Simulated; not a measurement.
Input:

End structure of a Pt slab with (111) faces (9 atoms a cell, 9 planes), at the in-plane lattice given:

```
CELL_PARAMETERS angstrom
      2.77186     0.00000     0.00000
      1.38593     2.40050     0.00000
      0.00000     0.00000    35.50000
ATOMIC_POSITIONS crystal
  Pt 0.33333 0.33333 0.21826
  Pt 0.66667 0.66667 0.28422
  Pt 0.00000 0.00000 0.34951
  Pt 0.33333 0.33333 0.41485
  Pt 0.66667 0.66667 0.48036
  Pt 0.00000 0.00000 0.54587
  Pt 0.33333 0.33333 0.61122
  Pt 0.66667 0.66667 0.67651
  Pt 0.00000 0.00000 0.74246
```

Slab: 9 atoms; k 12x12x1, smearing 0.1 eV, dipole-corrected; single point; on the structure that PBE left; no spin, no spin-orbit, no U.

Question: Give the work function of the top face at the level r2SCAN, at the PBE geometry.

Answer: 5.78 eV
